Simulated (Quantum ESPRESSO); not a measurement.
# Worked example: self-consistent single point of GaN (P6_3mc, 4 atoms in the cell) in Quantum ESPRESSO

Computed with PBE, GBRV 1.5 ultrasoft (PBE) pseudopotentials (plane waves; Quantum ESPRESSO 7.5).

This input was run:

```fortran
&control
 calculation = 'scf'
 prefix = 'run'
 outdir = './out'
 pseudo_dir = './'
 tprnfor = .true.
 tstress = .true.
/
&system
 ibrav = 4
 celldm(1) = 6.0418319064
 celldm(3) = 1.628612659777
 nat = 4
 ntyp = 2
 ecutwfc = 50
 ecutrho = 250
 occupations = 'smearing'
 smearing = 'fermi-dirac'
 degauss = 0.0036749
/
&electrons
 conv_thr = 1.0d-10
/
ATOMIC_SPECIES
Ga    69.7230  ga_pbe_v1.4.uspp.F.UPF
N     14.0070  n_pbe_v1.2.uspp.F.UPF
ATOMIC_POSITIONS alat
Ga    0.5000000000    0.2886751346    0.9628358045
Ga    0.0000000000    0.5773502692    0.1485294746
N     0.5000000000    0.2886751346    1.5777999448
N     0.0000000000    0.5773502692    0.7634936149
K_POINTS automatic
6 6 4  0 0 0
```

Log, with long lists cut:

```
     G-vector sticks info
     --------------------
     sticks:   dense  smooth     PW     G-vecs:    dense   smooth      PW
     Sum         637     499    151                20701    14787    2539

     bravais-lattice index     =            4
     lattice parameter (alat)  =       6.0418  a.u.
     unit-cell volume          =     311.0673 (a.u.)^3
     number of atoms/cell      =            4
     number of atomic types    =            2
     number of electrons       =        48.00
     number of Kohn-Sham states=           29
     kinetic-energy cutoff     =      50.0000  Ry
     charge density cutoff     =     250.0000  Ry
     scf convergence threshold =      1.0E-10
     mixing beta               =       0.7000
     number of iterations used =            8  plain     mixing
     Exchange-correlation= SLA  PW   PBE  PBE
                           (   1   4   3   4   0   0   0)

     crystal axes: (cart. coord. in units of alat)
               a(1) = (   1.000000   0.000000   0.000000 )
               a(2) = (  -0.500000   0.866025   0.000000 )
               a(3) = (   0.000000   0.000000   1.628613 )

     reciprocal axes: (cart. coord. in units 2 pi/alat)
               b(1) = (  1.000000  0.577350 -0.000000 )
               b(2) = (  0.000000  1.154701  0.000000 )
               b(3) = (  0.000000 -0.000000  0.614020 )

     ./ga_pbe_v1.4.uspp.F.UPF
     Pseudo is Ultrasoft + core correction, Zval = 19.0
     Using radial grid of  871 points,  6 beta functions with:
     Q(r) pseudized with  8 coefficients,  rinner =    1.250   1.250   1.250
                                                       1.250   1.250

     ./n_pbe_v1.2.uspp.F.UPF
     Pseudo is Ultrasoft + core correction, Zval =  5.0
     Using radial grid of  729 points,  4 beta functions with:
     Q(r) pseudized with  8 coefficients,  rinner =    0.900   0.900   0.900

     atomic species   valence    mass     pseudopotential
     Ga               19.00    69.72300     Ga( 1.00)
     N                 5.00    14.00700     N ( 1.00)

     12 Sym. Ops. (no inversion) found ( 6 have fractional translation)

   Cartesian axes

     site n.     atom                  positions (alat units)
         1        Ga     tau(   1) = (   0.5000000   0.2886751   0.9628358  )
         2        Ga     tau(   2) = (   0.0000000   0.5773503   0.1485295  )
         3        N      tau(   3) = (   0.5000000   0.2886751   1.5777999  )
         4        N      tau(   4) = (   0.0000000   0.5773503   0.7634936  )

     number of k points=    21  Fermi-Dirac smearing, width (Ry)=  0.0037
                       cart. coord. in units 2pi/alat
        k(    1) = (   0.0000000   0.0000000   0.0000000), wk =   0.0138889
        k(    2) = (   0.0000000   0.0000000   0.1535049), wk =   0.0277778
        k(    3) = (   0.0000000   0.0000000  -0.3070098), wk =   0.0138889
   [... 18 lines left out ...]

     Dense  grid:    20701 G-vectors     FFT dimensions: (  32,  32,  50)

     Smooth grid:    14787 G-vectors     FFT dimensions: (  27,  27,  48)

     Initial potential from superposition of free atoms

     starting charge      46.0000, renormalised to      48.0000

     Self-consistent Calculation

     iteration #  1     ecut=    50.00 Ry     beta= 0.70
     Davidson diagonalization with overlap
     ethr =  1.00E-02,  avg # of iterations =  2.9

     total energy              =    -864.83902716 Ry
     estimated scf accuracy    <      10.33460967 Ry

     iteration #  2     ecut=    50.00 Ry     beta= 0.70
     Davidson diagonalization with overlap
     ethr =  1.00E-02,  avg # of iterations =  3.0

     total energy              =    -869.64424251 Ry
     estimated scf accuracy    <      10.10083256 Ry

     iteration #  3     ecut=    50.00 Ry     beta= 0.70
     Davidson diagonalization with overlap
     ethr =  1.00E-02,  avg # of iterations =  2.0

     total energy              =    -871.10543605 Ry
     estimated scf accuracy    <       0.47099036 Ry

   [... 6 blocks of this kind left out ...]

     iteration # 10     ecut=    50.00 Ry     beta= 0.70
     Davidson diagonalization with overlap
     ethr =  7.82E-12,  avg # of iterations =  4.5

     total energy              =    -871.10118064 Ry
     estimated scf accuracy    <          2.4E-09 Ry

     iteration # 11     ecut=    50.00 Ry     beta= 0.70
     Davidson diagonalization with overlap
     ethr =  4.90E-12,  avg # of iterations =  2.0

     End of self-consistent calculation

          k = 0.0000 0.0000 0.0000 (  1811 PWs)   bands (ev):

   -81.9828 -81.9819 -81.9783 -81.9783 -81.9783 -81.9783  -5.1662  -4.2662
    -2.6730  -2.6626  -2.6626  -2.6034  -2.6034  -2.4129  -2.4129  -2.3169
    -2.3169  -1.0842   3.7556   9.7120   9.7120  10.7062  10.7296  10.7296
    12.6041  14.9295  19.8799  20.5881  20.5881

          k = 0.0000 0.0000 0.1535 (  1864 PWs)   bands (ev):

   -81.9831 -81.9824 -81.9784 -81.9784 -81.9784 -81.9784  -4.9930  -4.3391
    -2.6590  -2.6590  -2.6167  -2.6167  -2.6155  -2.3942  -2.3942  -2.3267
    -2.3267  -1.6184   4.7866   9.2080   9.8546   9.8546  10.5742  10.5742
    13.8074  15.0386  19.4861  20.2133  20.6739

   [... 19 blocks of this kind left out ...]

     the Fermi energy is    11.6885 ev

!    total energy              =    -871.10118064 Ry
     estimated scf accuracy    <          4.0E-11 Ry
     smearing contrib. (-TS)   =      -0.00000000 Ry
     internal energy E=F+TS    =    -871.10118064 Ry

     The total energy is F=E-TS. E is the sum of the following terms:
     one-electron contribution =    -676.90688396 Ry
     hartree contribution      =     363.89369495 Ry
     xc contribution           =    -108.15076563 Ry
     ewald contribution        =    -449.93722601 Ry

     convergence has been achieved in  11 iterations

     Forces acting on atoms (cartesian axes, Ry/au):

     atom    1 type  1   force =     0.00000000    0.00000000    0.00205490
     atom    2 type  1   force =     0.00000000    0.00000000    0.00205490
     atom    3 type  2   force =     0.00000000   -0.00000000   -0.00205490
     atom    4 type  2   force =     0.00000000    0.00000000   -0.00205490

     Total force =     0.004110     Total SCF correction =     0.000002

          total   stress  (Ry/bohr**3)                   (kbar)     P=       36.68
   0.00025961   0.00000000   0.00000000           38.19        0.00        0.00
   0.00000000   0.00025961   0.00000000            0.00       38.19        0.00
   0.00000000   0.00000000   0.00022888            0.00        0.00       33.67

   JOB DONE.
```

The run converged in 11 iterations.

The starting cell comes from a database of published, mostly measured structures (it also holds non-ambient and calculated ones), without a prior relaxation at this level. With a pressure of about 4 GPa the cell is away from its equilibrium volume at this level.

Cost on one core of a shared machine: roughly 30 s.
